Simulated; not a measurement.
```
CELL_PARAMETERS angstrom
     11.00000     0.00000     0.00000
      0.00000    11.00000     0.00000
      0.00000     0.00000     4.16978
ATOMIC_POSITIONS crystal
  V  0.50000 0.50000 0.00000
  V  0.50000 0.50000 0.50000
```

Computed with PBE (plane waves to 420 eV, PAW). Mesh 1×1×70. Collinear spin, started with parallel moments, and moments remain. Periodic along z alone, with about 11 Å of vacuum beside it. A model structure. Symmetry and one short period hold its shape; lower forms weren't sought. Pairing along the axis, which can open a gap, is among the distortions not tried. No Hubbard term is applied. Fermi–Dirac width 0.02 eV. Another spin order (moments antiparallel) lies lower. Buckling under compression is shut out by symmetry and the short period.

### Question
Say what this body is, and give its properties.

### Answer
Free linear chain of V atoms. A hypothetical model.
| Quantity | Result |
|---|---|
| net spin moment | 3.06 μB a period |
| energy with the moments antiparallel, same geometry | -105 meV a period, net moment 0.43 μB |
| PBE gap | none (under 0.01 eV) |
| work function (PBE) | 3.91 eV |
| axial stiffness dF/dε | 32 nN |
